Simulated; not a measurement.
Start from LiCl in the rock salt structure (space group Fm-3m, No. 225; a = 5.1504 Å). Axes: x, y, z lie along the cube axes.

The values are results of PBE (PAW, without spin-orbit coupling), not measurements.

Now apply this change: an isotropic linear strain of +1.50 %; the atoms relax in the strained cell.

Question: Predict the stress tensor and what it implies for the stiffness.

Answer: Stress of the strained cell less that of the base (GPa, compression positive):
```
  -1.29    0.00    0.00
   0.00   -1.29    0.00
   0.00    0.00   -1.29
```

Then B = −ΔP/(ΔV/V₀) with ΔV/V₀ = 0.0457 gives secant stiffness values (nonlinear terms included at this strain): B ≈ 28 GPa.

Whether these cells are dynamically stable was not tested.
